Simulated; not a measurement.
Start of a relaxation of Rh-slab on Ti-slab (a run towards one local minimum of the spacing) (layers strained to one cell):

```
CELL_PARAMETERS angstrom
      7.61770     0.00000     0.00000
     -3.80885     6.59712     0.00000
      0.00000     0.00000    34.12500
ATOMIC_POSITIONS crystal
  Ti 0.19048 0.23809 0.26374
  Ti 0.33333 0.66667 0.26374
  Ti 0.47619 0.09524 0.26374
  Ti 0.61905 0.52381 0.26374
  Ti 0.76191 0.95238 0.26374
  Ti 0.90476 0.38095 0.26374
  Ti 0.04762 0.80952 0.26374
  Ti 0.23809 0.04762 0.33114
  Ti 0.38095 0.47619 0.33114
  Ti 0.52381 0.90476 0.33114
  Ti 0.66667 0.33333 0.33114
  Ti 0.80952 0.76191 0.33114
  Ti 0.95238 0.19048 0.33114
  Ti 0.09524 0.61905 0.33114
  Ti 0.19048 0.23809 0.39853
  Ti 0.33333 0.66667 0.39853
  Ti 0.47619 0.09524 0.39853
  Ti 0.61905 0.52381 0.39853
  Ti 0.76191 0.95238 0.39853
  Ti 0.90476 0.38095 0.39853
  Ti 0.04762 0.80952 0.39853
  Ti 0.23809 0.04762 0.46593
  Ti 0.38095 0.47619 0.46593
  Ti 0.52381 0.90476 0.46593
  Ti 0.66667 0.33333 0.46593
  Ti 0.80952 0.76191 0.46593
  Ti 0.95238 0.19048 0.46593
  Ti 0.09524 0.61905 0.46593
  Rh 0.22222 0.11111 0.54389
  Rh 0.22222 0.44444 0.54389
  Rh 0.22222 0.77778 0.54389
  Rh 0.55556 0.11111 0.54389
  Rh 0.55555 0.44444 0.54389
  Rh 0.55556 0.77778 0.54389
  Rh 0.88889 0.11111 0.54389
  Rh 0.88889 0.44444 0.54389
  Rh 0.88889 0.77778 0.54389
  Rh 0.11111 0.88889 0.60801
  Rh 0.11111 0.22222 0.60801
  Rh 0.11111 0.55556 0.60801
  Rh 0.44444 0.88889 0.60801
  Rh 0.44444 0.22222 0.60801
  Rh 0.44445 0.55556 0.60801
  Rh 0.77778 0.88889 0.60801
  Rh 0.77778 0.22222 0.60801
  Rh 0.77778 0.55556 0.60801
  Rh 0.00000 0.00000 0.67213
  Rh 0.00000 0.33333 0.67213
  Rh 0.00000 0.66667 0.67213
  Rh 0.33333 0.00000 0.67213
  Rh 0.33333 0.33333 0.67213
  Rh 0.33333 0.66667 0.67213
  Rh 0.66667 0.00000 0.67213
  Rh 0.66667 0.33333 0.67213
  Rh 0.66667 0.66667 0.67213
  Rh 0.22222 0.11111 0.73625
  Rh 0.22222 0.44444 0.73625
  Rh 0.22222 0.77778 0.73625
  Rh 0.55556 0.11111 0.73625
  Rh 0.55555 0.44444 0.73625
  Rh 0.55556 0.77778 0.73625
  Rh 0.88889 0.11111 0.73625
  Rh 0.88889 0.44444 0.73625
  Rh 0.88889 0.77778 0.73625
```

Calculation: PBE+D3(BJ) (plane waves to 420 eV, PAW). Spin–orbit coupling is left out; the runs are not spin-polarised. Its k-point mesh 5×5×1, Fermi–Dirac width 0.05 eV. A dipole correction is on.

Held fixed: the whole cell; x and y of atoms 47, 48, 49, 50, 51, 52, 53, 54, 55, 56, 57, 58, 59, 60, 61, 62, 63, 64 are held; free forces relaxed under 0.02 eV/Å.

Problem. What does it relax into, and how much energy is released?

Solution. The energy falls by 4.604 eV, and the end has space group P3, which the start had and the run cannot lower; the largest move of an atom within the cell is 0.452 Å (Rh33).

```
CELL_PARAMETERS angstrom
      7.61770     0.00000     0.00000
     -3.80885     6.59712     0.00000
      0.00000     0.00000    34.12500
ATOMIC_POSITIONS crystal
  Ti 0.19096 0.23640 0.27137
  Ti 0.33333 0.66667 0.27218
  Ti 0.47405 0.09371 0.27154
  Ti 0.61965 0.52595 0.27154
  Ti 0.76360 0.95457 0.27137
  Ti 0.90629 0.38035 0.27154
  Ti 0.04543 0.80904 0.27137
  Ti 0.23663 0.04504 0.33545
  Ti 0.37911 0.47256 0.33505
  Ti 0.52744 0.90655 0.33505
  Ti 0.66667 0.33333 0.33446
  Ti 0.80841 0.76337 0.33545
  Ti 0.95496 0.19159 0.33545
  Ti 0.09345 0.62089 0.33505
  Ti 0.19068 0.23594 0.40543
  Ti 0.33333 0.66667 0.40356
  Ti 0.47103 0.09334 0.40381
  Ti 0.62232 0.52897 0.40381
  Ti 0.76406 0.95474 0.40543
  Ti 0.90666 0.37768 0.40381
  Ti 0.04526 0.80932 0.40543
  Ti 0.23959 0.04204 0.47237
  Ti 0.38588 0.48192 0.46962
  Ti 0.51808 0.90396 0.46962
  Ti 0.66667 0.33333 0.46768
  Ti 0.80245 0.76041 0.47237
  Ti 0.95796 0.19755 0.47237
  Ti 0.09604 0.61412 0.46962
  Rh 0.22260 0.11514 0.54032
  Rh 0.21670 0.44345 0.53294
  Rh 0.22675 0.78330 0.53294
  Rh 0.55543 0.11331 0.53064
  Rh 0.55789 0.44457 0.53064
  Rh 0.55655 0.77325 0.53294
  Rh 0.88486 0.10747 0.54032
  Rh 0.88669 0.44211 0.53064
  Rh 0.89253 0.77740 0.54032
  Rh 0.11361 0.88978 0.60481
  Rh 0.11022 0.22383 0.60481
  Rh 0.11071 0.55683 0.60199
  Rh 0.44612 0.88929 0.60199
  Rh 0.44596 0.22284 0.60364
  Rh 0.44317 0.55388 0.60199
  Rh 0.77617 0.88639 0.60481
  Rh 0.77716 0.22312 0.60364
  Rh 0.77688 0.55404 0.60364
  Rh 0.00000 0.00000 0.66996
  Rh 0.00000 0.33333 0.66966
  Rh 0.00000 0.66667 0.66952
  Rh 0.33333 0.00000 0.66966
  Rh 0.33333 0.33333 0.66952
  Rh 0.33333 0.66667 0.66778
  Rh 0.66667 0.00000 0.66952
  Rh 0.66667 0.33333 0.67028
  Rh 0.66667 0.66667 0.66966
  Rh 0.22222 0.11111 0.73527
  Rh 0.22222 0.44444 0.73467
  Rh 0.22222 0.77778 0.73467
  Rh 0.55556 0.11111 0.73588
  Rh 0.55556 0.44444 0.73588
  Rh 0.55556 0.77778 0.73467
  Rh 0.88889 0.11111 0.73527
  Rh 0.88889 0.44444 0.73588
  Rh 0.88889 0.77778 0.73527
```
